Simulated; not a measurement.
Checking a run of the unnamed code on a (111) slab of CuZn (cut from a parent of space group no. 221; 10 atoms in the cell). The aim is a self-consistent single point with DFT, PBE, plane waves, PAW files.

Cell that was meant: a = 4.2182 Å, b = 4.2182 Å, c = 23.6643 Å, α = 90.00°, β = 90.00°, γ = 60.00°.

Part of the input:

Unnamed-code input:
```yaml
    - { symbol: Cu, position: [0.535542, 0.857229, 0.589965] }
    - { symbol: Cu, position: [0.202209, 0.523896, 0.661938] }
kpoints:
  mp_grid: { grid: [7, 7, 3] }
hamiltonian:
  xc: pbe
  pseudopotentials: { paw: { folder: ./paw }, kind: paw }
```

The program printed (abridged):

```
   [... lines left out ...]
Bands: 93, of which v1, the nominal top of the filled ones, is band 78 counted from 1 (77 counted from 0)
Symmetry: 6 space group operations
Space group: P3m1 (ITA 156), of the structure as read, at distance tolerance 7.1e-5 Å
k-points: 20 of 147 (time reversal used)
Initial density: superposition of atomic densities (neutral atoms: chi_scale 0, normalization atom)
Initial wavefunctions: pseudopotential atomic-orbital guess
Eigensolver: davidson
Functional: x = pbe(κ = 0.804, μ = 0.2195149727645171), c = pbe(β = 0.06672455060314922)
SCF iter   1: F=—  HF=-49723.768266 eV  |F-HF|=—  |Δ(HF+E_count)|=         —  Δρ=1.13e-1  dr2=3.07e1  ethr=3.10e-3  ⟨swp⟩=12.3  Hψ=11043  notcnv=0  defer=8
all-band conjugate gradients solve this SCF's bands
preconditioner: auto → LDOS
SCF iter   2: F=—  HF=-49731.412122 eV  |F-HF|=—  |Δ(HF+E_count)|=    7.64e0  Δρ=1.41e-1  dr2=4.09e1  ethr=3.10e-3  ⟨swp⟩=3.5  Hψ=5177  notcnv=0  defer=144
   [... lines left out ...]
SCF iter  13: F=—  HF=-49719.076603 eV  |F-HF|=—  |Δ(HF+E_count)|=   3.08e-7  Δρ=1.35e-5  dr2=7.27e-7  ethr=1.27e-9  ⟨swp⟩=2.0  Hψ=2172  notcnv=0  defer=149
SCF iter  14: F=—  HF=-49719.076603 eV  |F-HF|=—  |Δ(HF+E_count)|=   9.63e-8  Δρ=6.15e-6  dr2=1.65e-7  ethr=4.69e-10  ⟨swp⟩=2.0  Hψ=2415  notcnv=0  defer=149
SCF iter  15: F=-49719.076603 eV  HF=-49719.076603 eV  |F-HF|=6.88e-8  |Δ(HF+E_count)|=   9.08e-8  Δρ=1.47e-6  dr2=8.37e-9  ethr=6.45e-11  ⟨swp⟩=13.8  Hψ=8801  notcnv=0
SCF 1 converged in 15 iterations: F = -49719.076603 eV  dr2 = 8.37e-9
Free energy (F): -49719.076603 eV
Internal energy: -49718.984477 eV  (E = F + TS)
E sigma→0 (E₀):  -49719.030540 eV
Entropy (-TS):   -0.092126 eV (-9.213 meV/atom)
Fermi energy:    2.331576 eV
--- Forces (eV/Å), atoms counted from 1 ---
  atom   1  Zn     0.00000000    -0.00000000     0.38764740
  atom   2  Zn    -0.00000000    -0.00000000    -0.47266388
  atom   3  Zn     0.00000000     0.00000000     0.05016807
  atom   4  Zn     0.00000000     0.00000000     0.07684880
  atom   5  Zn     0.00000000    -0.00000000     0.34997911
  atom   6  Cu    -0.00000000     0.00000000     0.00569137
  atom   7  Cu    -0.00000000     0.00000000     0.05143682
   [... lines left out ...]
  atom  10  Cu    -0.00000000     0.00000000    -0.91337397
--- Stress (GPa, compression-positive) ---
       -1.610664       0.000000      -0.000000
       -0.000000      -1.610664       0.000000
       -0.000000       0.000000      -0.828140
  P = ⅓ Tr σ = -1.3498 GPa (-13.498 kbar)
  The stress holds the Pulay correction. Without it, at fixed plane waves, as pw.x and ABINIT print it: P = -1.4016 GPa
```

**Question.** Is anything amiss in this input, and did it matter?

**Answer.** The results can be used. The input holds k-points along the vacuum direction, which can do harm: bands are flat across a wide vacuum, so extra points there mostly cost time. Here it left the results as they were, but cost time: 20 k-points were computed where 8 suffice. The run converged in 15 iterations, and against the sound input the free energy is nearly the same (within 1 meV/atom) and the largest force stays at 0.913 eV/Å.

The sound input it was made from differs as follows (other fixes are possible):
```diff
-  mp_grid: { grid: [7, 7, 3] }
+  mp_grid: { grid: [7, 7, 1] }
```

With that input, the run converged in 15 iterations: free energy E − TS (on the zero of these files) -49719.0766 eV; Fermi level (on the code's own zero) 2.33 eV; pressure averaged over the cell with its vacuum -1.35 GPa; largest force (vector length) 0.913 eV/Å (DFT, PBE, plane waves, PAW files).

On the sound input: the starting cell has typed, rounded lattice constants, without a prior relaxation at this level. The slab is cut from that crystal, and its faces are unrelaxed. Its lattice was rescaled in the plane by a random factor within 2.5 % of one. Spin polarisation is off. The two faces of this cut differ, and no dipole correction was used.
